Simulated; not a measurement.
## HfN, response to strain

Take HfN in the rock salt structure (space group Fm-3m, No. 225; relaxed with 0.1 eV smearing) as the base.

```xyz
2
Lattice="0.0000 2.2741 2.2741 2.2741 0.0000 2.2741 2.2741 2.2741 0.0000" Properties=species:S:1:pos:R:3 pbc="T T T"
Hf     0.0000     0.0000     0.0000
N      2.2741     2.2741     2.2741
```

Cartesian axes are those of the cell as printed.

Strains are applied to the cell and any free atomic positions relax; under biaxial strain the out-of-plane vector relaxes too.

Level of theory: PBE, scalar-relativistic without spin-orbit coupling.

```tsv
biaxial strain, plane normal [001], relaxed out of plane (%)	out-of-plane strain (%)
-3	1.19
-2.5	0.99
-2	0.79
-1.5	?
-1	0.39
-0.5	0.19
0	0.00
```

Problem. Fit ε⊥ = −νε + γε² (strains in %) to the rows shown and predict the withheld row.

Solution. Least squares on the printed values gives ν = 0.39 (the biaxial Poisson response) and γ = 0.003 (largest residual 0.00 %); this predicts 0.59 %, and the run gives 0.59 %, in agreement.

No phonon test of stability was made. All final runs are without spin polarisation. An odd electron count without spin: HfN.
